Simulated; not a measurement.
Terminations of the (100) face of zinc-blende InAs against the chemical potential of As. Δμ(As) runs from -0.48 eV (In-rich) to 0 (As-rich), a span set by the bulk's formation energy; reservoirs: rhombohedral As, tetragonal indium. Values are surface energies in J/m², without vibrational terms. Labels give the top and bottom planes. The slabs are relaxed in 1×1 cells, which leave no room for the dimers and larger reconstructions of the real face; these can be lower in energy and change which termination wins.

These are PBE (plane waves to 420 eV, PAW) values and carry that method's errors.

```json
[
 {"Δμ(As) (eV)": "-0.48", "As / As (excess 1 As)": "1.57", "In / In (excess 1 In)": "0.92"},
 {"Δμ(As) (eV)": "-0.39", "As / As (excess 1 As)": "1.53", "In / In (excess 1 In)": "0.96"},
 {"Δμ(As) (eV)": "-0.29", "As / As (excess 1 As)": "1.49", "In / In (excess 1 In)": "1.00"},
 {"Δμ(As) (eV)": "-0.19", "As / As (excess 1 As)": "1.45", "In / In (excess 1 In)": "1.04"},
 {"Δμ(As) (eV)": "-0.10", "As / As (excess 1 As)": "1.41", "In / In (excess 1 In)": "1.08"},
 {"Δμ(As) (eV)": "0.00", "As / As (excess 1 As)": "1.37", "In / In (excess 1 In)": "1.12"}
]
```
